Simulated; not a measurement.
Structures of equal composition on the (113) surface of silicon: 1 pair of surface atoms bonded, C on one of 4 surface atoms, H on every dangling bond; 1 pair of surface atoms bonded, C on one of 4 atoms under the surface, H on every dangling bond. The slabs share one bottom face, and each structure is named by its start. These are constructed structures in small cells; real faces may alloy, dewet or reconstruct in larger ones, and not all known structures of the face are among them. Slabs of about 17 Å, Fermi-Dirac smearing of 0.025 eV. Bottom of the slabs: built like the top, H on every dangling bond, free. Relaxed from the named starts with such symmetry as they have, on meshes of like density; energies extrapolated to zero smearing; spin only where a row says so; no spin-orbit coupling, no U. Brackets mark spin-polarised runs, whose order is one that fits the cell. Where a second, spin-polarised start was run, the lower counts.

Computed with PBE (plane waves to 420 eV, PAW).

Task: Rank these by energy per 1x1 cell (lowest first), as PBE gives it.

Result: 1 pair of surface atoms bonded, C on one of 4 surface atoms, H on every dangling bond (0.000 eV (1 C–Si bonds formed), gap 1.00 eV on the mesh), 1 pair of surface atoms bonded, C on one of 4 atoms under the surface, H on every dangling bond (0.544 eV (1 C–Si bonds formed; like top atoms buckled by 0.4 Å), gap 0.86 eV on the mesh)
